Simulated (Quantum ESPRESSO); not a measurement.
A self-consistent single point of RbCl (Fm-3m, 2 atoms in the cell) with Quantum ESPRESSO

Method of the run: PBE, GBRV 1.5 ultrasoft (PBE) pseudopotentials (plane waves; Quantum ESPRESSO).

Input:

```fortran
&control
   calculation = 'scf'
   outdir = './work'
   pseudo_dir = './'
   verbosity = 'high'
   tprnfor = .true.
   tstress = .true.
/
&system
   ibrav = 0
   nat = 2
   ntyp = 2
   ecutwfc = 40
   ecutrho = 200
   occupations = 'smearing'
   smearing = 'fermi-dirac'
   degauss = 0.000734986
/
&electrons
   conv_thr = 1e-8
   mixing_beta = 0.3
/
ATOMIC_SPECIES
Rb    85.4678  rb_pbe_v1.uspp.F.UPF
Cl    35.4500  cl_pbe_v1.4.uspp.F.UPF
ATOMIC_POSITIONS crystal
Rb    0.00000000    0.00000000    0.00000000
Cl    0.50000000    0.50000000    0.50000000
K_POINTS automatic
9 9 9  0 0 0
CELL_PARAMETERS bohr
   0.00000000     6.09935941     6.09935941
   6.09935941     0.00000000     6.09935941
   6.09935941     6.09935941     0.00000000
```

Log, with long lists cut:

```
     Message from routine setup:
     using ibrav=0 with symmetry is DISCOURAGED, use correct ibrav instead
     G-vector sticks info
     --------------------
     sticks:   dense  smooth     PW     G-vecs:    dense   smooth      PW
     Sum        1027     823    253                21595    15593    2637

     bravais-lattice index     =            0
     lattice parameter (alat)  =       8.6258  a.u.
     unit-cell volume          =     453.8190 (a.u.)^3
     number of atoms/cell      =            2
     number of atomic types    =            2
     number of electrons       =        16.00
     number of Kohn-Sham states=           12
     kinetic-energy cutoff     =      40.0000  Ry
     charge density cutoff     =     200.0000  Ry
     scf convergence threshold =      1.0E-08
     mixing beta               =       0.3000
     number of iterations used =            8  plain     mixing
     Exchange-correlation=  SLA  PW   PBX  PBC
                           (   1   4   3   4   0   0   0)

     crystal axes: (cart. coord. in units of alat)
               a(1) = (   0.000000   0.707107   0.707107 )
               a(2) = (   0.707107   0.000000   0.707107 )
               a(3) = (   0.707107   0.707107   0.000000 )

     reciprocal axes: (cart. coord. in units 2 pi/alat)
               b(1) = ( -0.707107  0.707107  0.707107 )
               b(2) = (  0.707107 -0.707107  0.707107 )
               b(3) = (  0.707107  0.707107 -0.707107 )

     ./rb_pbe_v1.uspp.F.UPF
     Pseudo is Ultrasoft + core correction, Zval =  9.0
     Using radial grid of  881 points,  6 beta functions with:
     Q(r) pseudized with  8 coefficients,  rinner =    1.900   1.900   1.900
                                                       1.900   1.900

     ./cl_pbe_v1.4.uspp.F.UPF
     Pseudo is Ultrasoft + core correction, Zval =  7.0
     Using radial grid of  909 points,  6 beta functions with:
     Q(r) pseudized with  8 coefficients,  rinner =    1.300   1.300   1.300
                                                       1.300   1.300

     atomic species   valence    mass     pseudopotential
     Rb                9.00    85.46780     Rb( 1.00)
     Cl                7.00    35.45000     Cl( 1.00)

     48 Sym. Ops., with inversion, found

   Cartesian axes

     site n.     atom                  positions (alat units)
         1        Rb     tau(   1) = (   0.0000000   0.0000000   0.0000000  )
         2        Cl     tau(   2) = (   0.7071068   0.7071068   0.7071068  )

   Crystallographic axes

     site n.     atom                  positions (cryst. coord.)
         1        Rb     tau(   1) = (  0.0000000  0.0000000  0.0000000  )
         2        Cl     tau(   2) = (  0.5000000  0.5000000  0.5000000  )

     number of k points=    35  Fermi-Dirac smearing, width (Ry)=  0.0007
                       cart. coord. in units 2pi/alat
        k(    1) = (   0.0000000   0.0000000   0.0000000), wk =   0.0027435
        k(    2) = (   0.0785674   0.0785674  -0.0785674), wk =   0.0219479
        k(    3) = (   0.1571348   0.1571348  -0.1571348), wk =   0.0219479
   [... 32 lines left out ...]

     Dense  grid:    21595 G-vectors     FFT dimensions: (  40,  40,  40)

     Smooth grid:    15593 G-vectors     FFT dimensions: (  36,  36,  36)

     Initial potential from superposition of free atoms

     starting charge      15.4945, renormalised to      16.0000

     negative rho (up, down):  8.980E-02 0.000E+00

     Self-consistent Calculation

     iteration #  1     ecut=    40.00 Ry     beta= 0.30
     Davidson diagonalization with overlap

---- Real-time Memory Report at c_bands before calling an iterative solver
           111 MiB given to the printing process from OS
            33 MiB allocation reported by mallinfo(arena+hblkhd)
------------------
     ethr =  1.00E-02,  avg # of iterations =  4.3

     Threshold (ethr) on eigenvalues was too large:
     Diagonalizing with lowered threshold

     Davidson diagonalization with overlap

---- Real-time Memory Report at c_bands before calling an iterative solver
           128 MiB given to the printing process from OS
            38 MiB allocation reported by mallinfo(arena+hblkhd)
------------------
     ethr =  4.73E-04,  avg # of iterations =  2.3

     negative rho (up, down):  8.824E-02 0.000E+00

     total energy              =     -86.73347097 Ry
     estimated scf accuracy    <       0.07723204 Ry

     iteration #  2     ecut=    40.00 Ry     beta= 0.30
     Davidson diagonalization with overlap

---- Real-time Memory Report at c_bands before calling an iterative solver
           132 MiB given to the printing process from OS
            43 MiB allocation reported by mallinfo(arena+hblkhd)
------------------
     ethr =  4.83E-04,  avg # of iterations =  1.3

     negative rho (up, down):  8.707E-02 0.000E+00

     total energy              =     -86.72947456 Ry
     estimated scf accuracy    <       0.01751144 Ry

     iteration #  3     ecut=    40.00 Ry     beta= 0.30
     Davidson diagonalization with overlap

---- Real-time Memory Report at c_bands before calling an iterative solver
           133 MiB given to the printing process from OS
            43 MiB allocation reported by mallinfo(arena+hblkhd)
------------------
     ethr =  1.09E-04,  avg # of iterations =  3.5

     negative rho (up, down):  8.700E-02 0.000E+00

     total energy              =     -86.73214381 Ry
     estimated scf accuracy    <       0.00203425 Ry

   [... 4 blocks of this kind left out ...]

     iteration #  8     ecut=    40.00 Ry     beta= 0.30
     Davidson diagonalization with overlap

---- Real-time Memory Report at c_bands before calling an iterative solver
           135 MiB given to the printing process from OS
            45 MiB allocation reported by mallinfo(arena+hblkhd)
------------------
     ethr =  3.16E-09,  avg # of iterations =  2.0

     negative rho (up, down):  8.672E-02 0.000E+00

     total energy              =     -86.73237370 Ry
     estimated scf accuracy    <       0.00000001 Ry

     iteration #  9     ecut=    40.00 Ry     beta= 0.30
     Davidson diagonalization with overlap

---- Real-time Memory Report at c_bands before calling an iterative solver
           136 MiB given to the printing process from OS
            46 MiB allocation reported by mallinfo(arena+hblkhd)
------------------
     ethr =  6.73E-11,  avg # of iterations =  2.1

     negative rho (up, down):  8.672E-02 0.000E+00

     End of self-consistent calculation

          k = 0.0000 0.0000 0.0000 (  1917 PWs)   bands (ev):

   -22.3168 -10.5735  -6.3609  -6.3609  -6.3609   1.4777   1.4777   1.4777
     6.6714   9.4978   9.4978   9.4978

     occupation numbers
     1.0000   1.0000   1.0000   1.0000   1.0000   1.0000   1.0000   1.0000
     0.0000   0.0000   0.0000   0.0000

          k = 0.0786 0.0786-0.0786 (  1940 PWs)   bands (ev):

   -22.3143 -10.5835  -6.3624  -6.3624  -6.3557   1.3400   1.4286   1.4286
     6.9788   9.4031   9.6609   9.6609

     occupation numbers
     1.0000   1.0000   1.0000   1.0000   1.0000   1.0000   1.0000   1.0000
     0.0000   0.0000   0.0000   0.0000

   [... 33 blocks of this kind left out ...]

     the Fermi energy is     3.6071 ev

!    total energy              =     -86.73237373 Ry
     estimated scf accuracy    <          1.8E-09 Ry
     smearing contrib. (-TS)   =       0.00000000 Ry
     internal energy E=F+TS    =     -86.73237373 Ry

     The total energy is F=E-TS. E is the sum of the following terms:
     one-electron contribution =     -19.08780640 Ry
     hartree contribution      =      15.13025450 Ry
     xc contribution           =     -22.65880273 Ry
     ewald contribution        =     -60.11601909 Ry

     convergence has been achieved in   9 iterations

     negative rho (up, down):  8.672E-02 0.000E+00

     Forces acting on atoms (cartesian axes, Ry/au):

     atom    1 type  1   force =     0.00000000    0.00000000    0.00000000
     atom    2 type  2   force =     0.00000000    0.00000000   -0.00000000

     Total force =     0.000000     Total SCF correction =     0.000000

     negative rho (up, down):  8.672E-02 0.000E+00
          total   stress  (Ry/bohr**3)                   (kbar)     P=       20.56
   0.00013978  -0.00000000  -0.00000000           20.56       -0.00       -0.00
  -0.00000000   0.00013978  -0.00000000           -0.00       20.56       -0.00
  -0.00000000  -0.00000000   0.00013978           -0.00       -0.00       20.56

   JOB DONE.
```

The run converged in 9 iterations.

The starting cell comes from a database of computed structures (which also holds hypothetical and non-ambient phases and stackings), without a prior relaxation at this level. Its lattice was rescaled by a random factor within 2.5 % of one.
